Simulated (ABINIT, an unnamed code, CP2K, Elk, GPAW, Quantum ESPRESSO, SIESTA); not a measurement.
## Code comparison for ZnS (P6_3mc, 4 atoms in the cell)

Self-consistent single point, at a second geometry (lattice scaled by 0.98). First geometry:

```
CELL_PARAMETERS angstrom
      3.80580     0.00000     0.00000
     -1.90290     3.29592     0.00000
      0.00000     0.00000     6.23798
ATOMIC_POSITIONS crystal
  Zn 0.33333 0.66667 0.00014
  Zn 0.66667 0.33333 0.50014
  S  0.33333 0.66667 0.37486
  S  0.66667 0.33333 0.87486
```

Shared settings, as the unnamed code writes them: kpoints.mp_grid.grid = 8 8 5; scf.occupations.method = fermi_dirac; scf.occupations.width = 0.05 eV. Potentials and cutoffs stand in the table.

```tsv
code	model	ΔF from the first geometry (meV/atom)	pressure (GPa)	largest force (eV/Å)	gap on the mesh (eV)	cutoff
GPAW	PBE, GPAW PAW datasets PBE (gpaw-data 1.0.1)	36.2	7.92	0.027	2.491	800 eV
Quantum ESPRESSO	PBE, PSlibrary PAW (PBE) pseudopotentials	35.0	6.88	0.027	2.484	50 Ry
SIESTA	GGA PBE, numerical atomic orbitals TZP, PseudoDojo PBE standard norm-conserving potentials (rewritten from UPF to PSML)	26.7	7.02	–	2.815	grid 300 Ry
unnamed code	PBE, default PAW files	35.3	7.72	0.026	2.498	420 eV
CP2K	PBE, GPW, DZVP-MOLOPT-PBE-GTH basis, GTH-PBE potentials (POTENTIAL_UZH)	39.9	8.51	0.033	2.451	grid 600 Ry
Elk	PBE, all-electron FP-LAPW, Elk's shipped species files, APW+lo basis with extra local orbitals	36.8	–	0.024	2.495	rgkmax 8
ABINIT	PBE, PAW (JTH v2.0 PBE PAW)	34.8	7.68	0.026	2.486	816 eV
```

For Quantum ESPRESSO (by 0.8 GPa) the energy change implies a higher mean pressure, against the two pressures, than for the other programs: a sign of finite-basis (Pulay) stress.

A dash marks a value that a program does not give, or that is left out as unsure.

Gaps are read on the mesh.

The spread over the programs that give each value: ΔF from the first geometry within 13.2 meV/atom; pressure within 1.63 GPa; largest force within 0.009 eV/Å; gap on the mesh within 0.364 eV.

SIESTA and CP2K use small atom-centred bases, whose incompleteness enters pressures, forces and empty levels differently from a plane-wave cutoff. Elk treats all electrons, but the usual bases taken here (sphere radii, linearisation, local orbitals, empty states) were not tested for convergence, so the values are no reference for the others. The unnamed code's pressure is given at a fixed set of plane waves, as the other plane-wave codes print theirs; with its correction for the finite basis it is 7.80 GPa. In the gap, SIESTA (by 0.327) lies more than 0.12 eV from the median of the plane-wave programs.

The starting cell comes from a database of computed structures (which also holds hypothetical and non-ambient phases and stackings), without a prior relaxation at this level. For this run, on top of that: lattice scaled by 0.98.

Left out of this page: FLEUR (with a known weakness of the program).

Keys are those of the unnamed code.
